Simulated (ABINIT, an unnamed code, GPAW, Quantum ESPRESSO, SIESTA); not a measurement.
**One structure in several programs: CoSn (P6/mmm, 6 atoms in the cell)**

Self-consistent single point.

```
CoSn
1.0
    5.24761     0.00000     0.00000
   -2.62381     4.54457     0.00000
    0.00000     0.00000     4.18885
Co Sn
3 3
Direct
  0.00000   0.50000   0.00000
  0.50000   0.00000   0.00000
  0.50000   0.50000   0.00000
  0.66667   0.33333   0.50000
  0.33333   0.66667   0.50000
  0.00000   0.00000   0.00000
```

Shared settings, as the unnamed code writes them: kpoints.mp_grid.grid = 6 6 7; scf.occupations.method = fermi_dirac; scf.occupations.width = 0.1 eV. Potentials and cutoffs stand in the table.

```
code                                                                                                                                      model  pressure (GPa)       cutoff
----------------  -----------------------------------------------------------------------------------------------------------------------------  --------------  -----------
GPAW                                                                                      PBEsol, GPAW PAW datasets PBEsol (made by gpaw-setup)           -2.25       850 eV
ABINIT                                                                                       PBEsol, PAW (JTH v2.0 PBE PAW, files made for PBE)           -2.22       816 eV
unnamed                                                                                                         PBEsol, PAW files made with PBE           -2.14       420 eV
SIESTA            GGA PBEsol, numerical atomic orbitals TZP, PseudoDojo PBEsol standard norm-conserving potentials (rewritten from UPF to PSML)           -1.64  grid 400 Ry
Quantum ESPRESSO                                                                                   PBEsol, PSlibrary PAW (PBE) pseudopotentials           -2.89        55 Ry
```

On the unnamed code's run: spin polarisation is off.

The spread over the programs that give each value: pressure within 1.25 GPa.

SIESTA uses small atom-centred bases, whose incompleteness enters pressures, forces and empty levels differently from a plane-wave cutoff. The unnamed code's pressure is given at a fixed set of plane waves, as the other plane-wave codes print theirs; with its correction for the finite basis it is -2.09 GPa.

The starting cell comes from a database of computed structures (which also holds hypothetical and non-ambient phases and stackings), without a prior relaxation at this level. Its lattice was rescaled by a random factor within 2.5 % of one.

Left out of this page: Elk (not drawn, or without a comparable value).

Keys are those of the unnamed code.
